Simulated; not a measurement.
**PtSe2: Se interstitial (started 2.31 Å from the nearest host atom), symmetric start**

Start from a 9-atom supercell of PtSe$_{2}$ in the CdI2 type structure (space group P-3m1, No. 164; a = 3.7391 Å, c = 4.6287 Å; layered) at its relaxed geometry.

Perturbation: a neutral Se interstitial (started 2.31 Å from the nearest host atom), symmetric start, atoms relaxed at fixed cell.

Calculations: PBEsol-D3(BJ) (plane waves to 420 eV, PAW, no spin-orbit coupling), earlier PAW set. Γ-centred 9×9×9 mesh, Fermi–Dirac width 0.05 eV.

The largest displacement of a host atom from its site in the perfect cell comes out as 0.21 Å and the final site of the added atom amounts to 2 Pt at 2.31 Å and 6 Se at 2.57 Å (cubic).

The cell is small, so the values are those of an ordered compound at a high defect concentration; dilute-limit values will differ. The defect started on the symmetric site and kept its symmetry, so it may sit on a saddle. The final runs are not spin-polarised. The defect cell is not spin-polarised.

The program is a quantum-chemistry and plane-wave code.
